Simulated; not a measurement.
## Effect of uniaxial strain ε_zz = +1.50 % on Mg2Si

The reference is Mg2Si (space group Fm-3m, No. 225; a = 6.3397 Å). Axes: x, y, z lie along the cube axes.

Perturbation: uniaxial strain ε_zz = +1.50 %, all other strain components held at zero; the atoms relax in the strained cell.

Level of theory: r2SCAN, PAW, cutoff 500 eV, no spin-orbit coupling, earlier PAW set. Γ-centred 9×9×9 mesh, Fermi–Dirac width 0.05 eV.

The volume per atom rises by 0.32 Å³, from 21.23 Å³ to 21.55 Å³ and the space group goes from Fm-3m (No. 225) to I4/mmm (No. 139). The shortest interatomic distance rises by 1.4 pm (274.5 pm → 275.9 pm) and the energy rises by 1.9 meV/atom. The pressure (mean of the normal stresses, compression positive) goes from zero to -0.83 GPa and the band gap shrinks by 0.03 eV (0.45 eV → 0.42 eV). The gap character amounts to indirect, Γ → X and the smallest direct gap shrinks by 0.122 eV (2.49 eV → 2.36 eV). The electron mass becomes 0.55 mₑ along k, 0.20 mₑ across (at X) (base: 0.56 mₑ along k, 0.19 mₑ across (at X)) and the valence-band top at Γ (three highest levels, from the VBM) changes from 0.00, 0.00, 0.00 eV to 0.00, 0.00, -0.07 eV. The valley order (the lowest conduction-band minima on the path, energy above the VBM, named in the base's zone) becomes X along [100] 0.42 eV; X along [001] 0.49 eV; L along [1-11] 1.66 eV (base: X along ⟨100⟩ 0.45 eV; L along ⟨111⟩ 1.76 eV) and the stress (xx, yy, zz, yz, xz, xy; compression positive) comes out as (-0.32, -0.32, -1.86, 0.00, 0.00, 0.00) GPa.

Effective masses come from finite differences of ±0.01 Å⁻¹. Along k means along the line from Γ to the band edge. Stability against distortions was not tested. k-point labels follow each cell's own Brillouin zone.
